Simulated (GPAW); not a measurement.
A worked fit of the energy against the cutoff, with one run withheld: BN (P3m1, 4 atoms in the cell)

```
BN
1.0
    1.24574    -2.15768     0.00000
    1.24574     2.15768     0.00000
    0.00000     0.00000     6.62670
B N
2 2
Direct
  0.33333   0.66667   0.25755
  0.66667   0.33333   0.75000
  0.66667   0.33333   0.25000
  0.33333   0.66667   0.75000
```

Computed with PBE, GPAW PAW datasets PBE (gpaw-data 1.0.1) (plane waves; GPAW).

Base settings: mode = pw; ecut = 900 eV; xc = PBE; kpts = 4 4 2; mesh shift (steps) = 0 0 0; occupations.name = fermi-dirac; occupations.width = 0.01 eV; nbands = -4; convergence.forces = 0.001 eV/Å; convergence.bands = -2.

The last step of the ladder, which sets the zero, is ecut = 2160 eV.

The starting cell has typed, rounded lattice constants, without a prior relaxation at this level. Its lattice was rescaled by up to half a per cent. One atom was moved a little off its site on purpose. A gap is left out here, as mesh or smearing make it unsure.

An empirical form for the window shown: the miss falls exponentially with the largest wave vector, which goes as √cutoff: ln(ΔF) = a + b·√cutoff.

| ecut | √cutoff (√eV) | F less the last step's (meV/atom) | ln of it |
|---|---|---|---|
| 495 eV | 22.249 | 344.46 | 5.842 |
| 540 eV | 23.238 | 203.19 | 5.314 |
| 630 eV | 25.100 | ? | ? |
| 720 eV | 26.833 | 23.99 | 3.178 |
| 810 eV | 28.460 | 8.90 | 2.186 |

### Question
Fit the line to the 4 rows given and predict the withheld one.

### Answer
Means: x̄ = 25.195, ȳ = 4.1300. Σ(x − x̄)(y − ȳ) = -15.27 and Σ(x − x̄)² = 25.85, so b = -0.5906 and a = ȳ − b·x̄ = 19.010; ΔF halves for each 1.17 in √cutoff. The largest residual of the fitted rows is 0.028. At x = 25.100 the line gives 4.186, that is 65.8 meV/atom. The run gave 69.76 meV/atom, a miss of 3.96 meV/atom (6 %). The table is a window of a longer ladder. The rows were chosen because the form fits them, the withheld one included, so this shows the method and is no test of the form.

Left out of this page: 10 runs of the series outside the window shown, repeating another row's setting, or not comparable.
